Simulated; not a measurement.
# Response to strain in SrHg

Base system: SrHg in the CsCl type structure (space group Pm-3m, No. 221; a = 3.9188 Å).

Strains are applied to the cell and any free atomic positions relax.

Method: plane-wave PAW DFT at the PBEsol level (unnamed code 420 eV), no spin-orbit coupling.

Notes on the quantities. energy relative to the base: free energy F.

```tsv
isotropic strain (%)	energy relative to the base (meV/atom)
-5.98	125.0
-0.81	1.9
0	0.0
1.16	?
1.63	6.9
```

Task: Fit ΔE = Aε² + Bε³ (ε in %) to the rows shown and predict the withheld row.

Result: Least squares on the printed values gives A = 2.79 and B = -0.12 meV/atom (largest residual 0.0 meV/atom); this predicts 3.6 meV/atom, and the run gives 3.6 meV/atom, in agreement.

No phonon test of stability was made.
